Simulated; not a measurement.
**(Al,Ga,In)P alloys, zinc blende start, 32-atom cells**

Cells and atoms relaxed. Order is of the mixed sites (0 random, negative unlike neighbours favoured); cells of high symmetry are ordered arrangements. Sheared cells and those that changed their type are left out. Enthalpies are against end members in the zinc blende type.

These are PBE (plane waves to 420 eV, PAW) values and carry that method's errors. Spin–orbit coupling is left out; PBE gaps are too small against experiment.

```csv
site fractions,space group,order in the first shell,volume (Å³/atom),mixing enthalpy (meV a site of the first mixed sublattice),PBE gap (eV)
"(1) Al 0.250, Ga 0.375, In 0.375",P1,-0.08,22.81,34,1.30
"(2) Al 0.312, Ga 0.375, In 0.312",P1,-0.08,22.47,34,1.46
"(3) Al 0.312, Ga 0.375, In 0.312",P1,-0.02,22.47,…,…
"(4) Al 0.312, Ga 0.375, In 0.312",I222,-0.25,22.49,39,1.33
"(5) Al 0.312, Ga 0.375, In 0.312",P1,-0.11,22.48,35,1.46
"(6) Al 0.438, Ga 0.438, In 0.125",P1,-0.07,21.50,19,1.65
```

Problem. Some entries are withheld; supply them.

Solution. 
- (3) Al 0.312, Ga 0.375, In 0.312, mixing enthalpy (meV a site of the first mixed sublattice): 30
- (3) Al 0.312, Ga 0.375, In 0.312, PBE gap (eV): 1.49
